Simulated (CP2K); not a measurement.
**Refining one setting for La₂CuTe₄ (P2_1, 14 atoms in the cell)**

```xyz
14
Lattice="6.6292 0.0000 0.0000 0.0000 8.6706 0.0000 -0.0312 0.0000 7.8540" Properties=species:S:1:pos:R:3 pbc="T T T"
La     3.2853     0.4883     6.0665
La     3.3127     4.8236     1.7875
La     0.0239     8.1588     1.8615
La     6.5741     3.8235     5.9925
Cu     4.5146     1.7614     3.2483
Cu     2.0834     6.0967     4.6057
Te     3.3605     3.5594     4.8389
Te     3.2375     7.8947     3.0151
Te     0.1177     5.1464     3.0171
Te     6.4802     0.8111     4.8369
Te     4.9603     2.1552     0.6772
Te     1.6377     6.4905     7.1769
Te     4.9619     6.4936     7.2552
Te     1.6361     2.1583     0.5989
```

Computed with PBEsol, GPW, DZVP-MOLOPT-SR-GTH basis, GTH-PBE potentials (GTH_POTENTIALS) run with CP2K.

The starting cell comes from a database of computed structures (which also holds hypothetical and non-ambient phases and stackings), without a prior relaxation at this level. Its lattice was rescaled by a random factor within 2.5 % of one. Spin polarisation is off. Values carry the incompleteness of an atom-centred basis. The potentials were made for another functional than the one used. In the base run, with a pressure of about -3 GPa the cell is away from its equilibrium volume at this level.

Held fixed: CUTOFF = 600 Ry; REL_CUTOFF = 40 Ry; SMEAR/METHOD = GAUSSIAN; SIGMA = 0.01 eV; KPOINTS/SCHEME = MONKHORST-PACK 3 3 3; XC_FUNCTIONAL = PBE:PBESOL; La/BASIS_SET = DZVP-MOLOPT-SR-GTH-q11; La/POTENTIAL = GTH-PBE-q11; Cu/BASIS_SET = DZVP-MOLOPT-SR-GTH-q11; Cu/POTENTIAL = GTH-PBE-q11; Te/BASIS_SET = DZVP-MOLOPT-SR-GTH-q6; Te/POTENTIAL = GTH-PBE-q6; METHOD = GPW; EPS_DEFAULT = 1e-10; NGRIDS = 5; SCF_GUESS = ATOMIC; MAX_SCF = 100; ADDED_MOS = 19; MIXING/METHOD = BROYDEN_MIXING.

ΔF is the free energy per atom less that of the last row (1e-12).

```tsv
EPS_SCF	ΔF (meV/atom)	pressure (GPa)	largest force (eV/Å)	iterations
0.1	87.3	-2.26	0.311	3
0.01	0.33	-3.16	0.165	6
0.001	0.00	-3.17	0.175	9
0.0001	0.00	-3.18	0.177	12
1e-05	0.00	-3.18	0.177	16
1e-06	0.00	-3.18	0.177	18
1e-07	0.00	-3.18	0.177	20
1e-08	0.00	-3.18	0.177	23
1e-10	0.00	-3.18	0.177	30
1e-12	0.00	-3.18	0.177	49
```

Largest force within 0.005 eV/Å of the last row: from EPS_SCF = 0.001 on; the one before it is off by 0.013 eV/Å. The value it settles on is 0.177 eV/Å at this level of theory and with the other settings as held.

Pressure within 0.5 GPa of the last row: from EPS_SCF = 0.01 on; the one before it is off by 0.92 GPa. The value it settles on is -3.2 GPa at this level of theory and with the other settings as held.
